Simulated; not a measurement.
an ordered model of crystalline InGaZnO4 (ordered Ga and Zn layers): the defect Zn on the In site

Level of theory: PBE, PAW (plane waves to 420 eV). The supercell holds 189 host sites (3×3×1 repeats of a cell of 21 atoms), with a 2×2×1 Γ-centred k-point sampling for the final energies. Site at the start: the In site. Charged cells carry a point-charge image correction with potential alignment at far atoms. Dielectric constants: PBE linear response of the host. Host gap at this level: 1.11 eV. A cell of this size leaves errors of a few tenths of an eV. The semilocal functional narrows the gap, so deep levels can fall outside it. Each state is the lowest found from its start.

Charges with a result: +1, 0, −1. Others weren't obtained, and one of them could lie lower, also by skipping a charge.

```tsv
charge	moment (μB)	point group	largest move off a lattice site (Å)	image correction with alignment (eV)
+1*	not spin-polarised	–	0.08	–
0†	fractional	–	0.07	0.00
−1	not spin-polarised	C3v	0.07	0.14
```

* At this level the carrier isn't localised at the defect: at charge +1 holes occupy the valence band. PBE tends to spread holes in oxides too widely, so this doesn't show that the acceptor is shallow, and this cell gives it no level.

† Not settled in this cell, so no level is given: charge 0: fractional moment, a level filled in part, carriers not clearly localised.

Point groups are those of the whole cell at tolerances of 0.03 and 0.1 Å ("near" where only the looser one holds); none is given for unsettled states.

Flagged in the runs: a doubtful potential alignment, a host whose relaxation on this sampling wasn't shown to rest.

All states together cost around 4 core-hours (rough).
